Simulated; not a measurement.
**GaN, thickness series**

Consider GaN in the zinc blende structure (space group F-43m, No. 216; a = 4.549 Å). Axes: x, y, z lie along the cube axes.

Free-standing slabs (2 atom(s) a layer) normal to [110] with 15 Å of vacuum; in-plane cell held at bulk.

Method: PBE, spin-orbit coupling left out. The slabs use a Γ-centred 10 × 7 × 1 k-mesh, with the first in-plane axis (3.216 Å) along the face diagonal and the second (4.549 Å) along a cube axis. Band edges away from high-symmetry points are located only to about the mesh spacing.

| variant | band gap | gap character | shortest interatomic distance |
|---|---|---|---|
| base | 1.54 eV | – | 197.0 pm |
| 1 layer | 1.55 eV | indirect, U → Γ | 172.3 pm |
| 2 layers | [?] | [?] | [?] |
| 3 layers | 1.21 eV | indirect, U → Γ | 186.3 pm |
| 4 layers | 1.52 eV | indirect, Γ–Z (60 % along) → Γ | 186.4 pm |
| 5 layers | 1.41 eV | indirect, Γ–Z (40 % along) → Γ | 186.2 pm |
| 6 layers | 1.46 eV | indirect, Γ–Z (40 % along) → Γ | 186.3 pm |
| 7 layers | 1.42 eV | indirect, k = (0, 0.143, 0) in the run's primitive reciprocal basis → Γ | 186.2 pm |

**Question.** What belongs in the blanks?

**Answer.** 
- 2 layers, band gap: 2.18 eV
- 2 layers, gap character: indirect, k = (0.100, 0.429, 0) in the run's primitive reciprocal basis → Γ
- 2 layers, shortest interatomic distance: 185.0 pm

Whether these cells are dynamically stable was not tested. This is not the structure that GaN has at room temperature and ambient pressure. k-point labels follow each cell's own Brillouin zone: in the slabs, Γ–Z runs in the plane, along the 4.549 Å axis, and U is the corner of the in-plane zone.
